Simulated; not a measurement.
Consider SnSe$_{2}$ in the CdI2 type structure (space group P-3m1, No. 164; a = 3.794 Å, c = 5.744 Å; layered, stacked along the Cartesian z axis). Axes: x lies along a and z along c of the hexagonal cell.

Method: PBEsol-D3(BJ), PAW, cutoff 420 eV, scalar-relativistic without spin-orbit coupling.

For the base:

```
Quantity               Result
-------------------  --------
Band gap                 zero
Pressure              0.0 GPa
Volume per atom      23.86 Å³
Gap character          absent
Smallest direct gap   0.68 eV
```

Modification: biaxial strain −1.50 %, plane normal [001], relaxed out of plane (Cartesian); in-plane vectors clamped, the third vector and the atoms free.

Predict the new band gap.

The band gap becomes 0.16 eV (base: zero).

Estimate the effect on the pressure.

The pressure (mean of the normal stresses, compression positive) goes from zero to 1.2 GPa.

What does the calculation give for the volume per atom after the change?

The volume per atom falls by 0.276 Å³ to 23.59 Å³.

How does this affect the gap character?

The gap character goes from absent to indirect, K–Γ (80 % along) → k = (0, 0.400, -1/3) in the run's primitive reciprocal basis.

Estimate the effect on the smallest direct gap.

The smallest direct gap grows by 0.37 eV to 1.05 eV.

Whether these cells are dynamically stable was not tested. All final runs are without spin polarisation. Gaps under 0.05 eV, about the width of the smearing, are given as zero. The zero or small gap of SnSe2 can change with the level of theory.
